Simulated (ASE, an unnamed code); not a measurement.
A thermal frame of GaCo, cell Ga27Co27, held well above this temperature first, at a temperature that wasn't checked against the liquidus, so perhaps supercooled [in the CHGNet run: it was liquid; mean temperature 1609 K (target 1600 K); density 7.30 g/cm³, volume +22 % from the start crystal's], from MD with the machine-learned potential CHGNet 0.3.0 in ASE at 1600 K. DFT level: PBE (plane waves, PAW; the unnamed code).

| Quantity | Result |
|---|---|
| plane-wave cutoff | 420 eV |
| k-points | one point, (1/4, 1/4, 1/4) |
| Fermi-Dirac width | 0.138 eV |
| spin | not polarised; no spin-orbit coupling |

A check of the k-sampling: on the last frame of the same run a denser mesh moved the PBE forces by 0.033 eV/Å rms, the static pressure by -0.03 GPa and the free energy by 0 meV/atom.

```yaml
crystal:
  lattice:
    - [9.24300, 0.00000, 0.00000]
    - [0.00000, 9.24300, 0.00000]
    - [0.00000, 0.00000, 9.24300]
  atoms:
    - { symbol: Ga, position: [0.02263, 0.20235, 0.26871] }
    - { symbol: Co, position: [0.10894, 0.01117, 0.14402] }
    - { symbol: Ga, position: [0.35421, 0.49662, 0.26092] }
    - { symbol: Co, position: [0.74722, 0.08999, 0.36402] }
    - { symbol: Ga, position: [0.17863, 0.26727, 0.65577] }
    - { symbol: Co, position: [0.82018, 0.88330, 0.57038] }
    - { symbol: Ga, position: [0.18358, 0.71622, 0.17111] }
    - { symbol: Co, position: [0.07570, 0.39741, 0.85021] }
    - { symbol: Ga, position: [0.03904, 0.55365, 0.53170] }
    - { symbol: Co, position: [0.98976, 0.32764, 0.45385] }
    - { symbol: Ga, position: [0.37141, 0.41625, 0.82499] }
    - { symbol: Co, position: [0.20651, 0.17132, 0.89195] }
    - { symbol: Ga, position: [0.32201, 0.93489, 0.04499] }
    - { symbol: Co, position: [0.94482, 0.76659, 0.02522] }
    - { symbol: Ga, position: [0.95447, 0.93794, 0.35493] }
    - { symbol: Co, position: [0.78121, 0.62439, 0.48870] }
    - { symbol: Ga, position: [0.00418, 0.01494, 0.83005] }
    - { symbol: Co, position: [0.92201, 0.64062, 0.76722] }
    - { symbol: Ga, position: [0.37956, 0.19362, 0.09826] }
    - { symbol: Co, position: [0.17759, 0.38115, 0.05737] }
    - { symbol: Ga, position: [0.41692, 0.15955, 0.49501] }
    - { symbol: Co, position: [0.25930, 0.20739, 0.31407] }
    - { symbol: Ga, position: [0.32651, 0.00326, 0.71541] }
    - { symbol: Co, position: [0.43574, 0.76281, 0.84035] }
    - { symbol: Ga, position: [0.50213, 0.58233, 0.06170] }
    - { symbol: Co, position: [0.08097, 0.46900, 0.29390] }
    - { symbol: Ga, position: [0.56103, 0.50401, 0.54352] }
    - { symbol: Co, position: [0.40250, 0.81881, 0.29116] }
    - { symbol: Ga, position: [0.18362, 0.59501, 0.77854] }
    - { symbol: Co, position: [0.30082, 0.42668, 0.50698] }
    - { symbol: Ga, position: [0.69572, 0.86000, 0.10201] }
    - { symbol: Co, position: [0.20942, 0.67661, 0.40730] }
    - { symbol: Ga, position: [0.22425, 0.95348, 0.40997] }
    - { symbol: Co, position: [0.10390, 0.83765, 0.62441] }
    - { symbol: Ga, position: [0.43547, 0.73303, 0.57056] }
    - { symbol: Co, position: [0.13944, 0.81801, 0.89856] }
    - { symbol: Ga, position: [0.67392, 0.25092, 0.13461] }
    - { symbol: Co, position: [0.58462, 0.04756, 0.92625] }
    - { symbol: Ga, position: [0.86487, 0.16660, 0.62016] }
    - { symbol: Co, position: [0.52238, 0.03110, 0.22458] }
    - { symbol: Ga, position: [0.90388, 0.24098, 0.95744] }
    - { symbol: Co, position: [0.59670, 0.01556, 0.67091] }
    - { symbol: Ga, position: [0.96223, 0.50084, 0.04239] }
    - { symbol: Co, position: [0.55544, 0.27364, 0.88258] }
    - { symbol: Ga, position: [0.75882, 0.36795, 0.39255] }
    - { symbol: Co, position: [0.52777, 0.33120, 0.30678] }
    - { symbol: Ga, position: [0.71523, 0.47493, 0.78707] }
    - { symbol: Co, position: [0.62713, 0.26874, 0.63807] }
    - { symbol: Ga, position: [0.87049, 0.66693, 0.24322] }
    - { symbol: Co, position: [0.71411, 0.66656, 0.94993] }
    - { symbol: Ga, position: [0.66408, 0.85246, 0.36945] }
    - { symbol: Co, position: [0.61479, 0.60063, 0.28192] }
    - { symbol: Ga, position: [0.77549, 0.87591, 0.85650] }
    - { symbol: Co, position: [0.65118, 0.69603, 0.69919] }
```

Forces from the machine-learned potential CHGNet 0.3.0 on some atoms (eV/Å):

| atom | Fx Fy Fz |
|---|---|
| Ga3 | -1.364 0.087 0.490 |
| Ga5 | -0.831 -0.367 -1.000 |
| Co6 | 0.250 -0.068 1.309 |
| Co8 | -0.781 -1.047 -1.865 |
| Ga9 | -0.585 0.960 1.490 |
| Co10 | 0.524 -0.838 3.606 |
| Ga13 | 1.669 -0.580 -0.773 |
| Co16 | 0.694 0.428 0.449 |
| Ga19 | -0.012 1.171 -1.146 |
| Co22 | 0.289 1.078 0.285 |
| Co28 | 0.855 -1.090 -0.280 |
| Ga35 | -1.593 1.129 -0.701 |
| Ga41 | 0.005 -0.464 0.075 |
| Co42 | 0.316 -0.412 -0.112 |
| Co46 | -0.978 -1.106 1.385 |
| Ga51 | -1.226 -0.800 1.274 |

Q: Give the DFT forces on the same atoms (eV/Å), the static pressure (no kinetic part).

A: 
```tsv
atom	Fx Fy Fz
Ga3	-1.357 0.237 0.377
Ga5	-0.733 -0.822 -0.882
Co6	0.330 0.006 1.335
Co8	-1.086 -1.086 -1.692
Ga9	-0.964 1.150 1.861
Co10	0.080 -0.575 3.411
Ga13	1.778 -0.859 -0.957
Co16	1.044 0.344 0.107
Ga19	0.028 1.372 -1.157
Co22	0.368 0.727 0.421
Co28	0.734 -0.861 -0.276
Ga35	-1.576 1.061 -0.416
Ga41	-0.467 -0.809 0.373
Co42	0.097 -0.380 -0.206
Co46	-0.593 -0.920 1.337
Ga51	-1.093 -0.660 1.343
```
static pressure (no kinetic part): -0.93 GPa
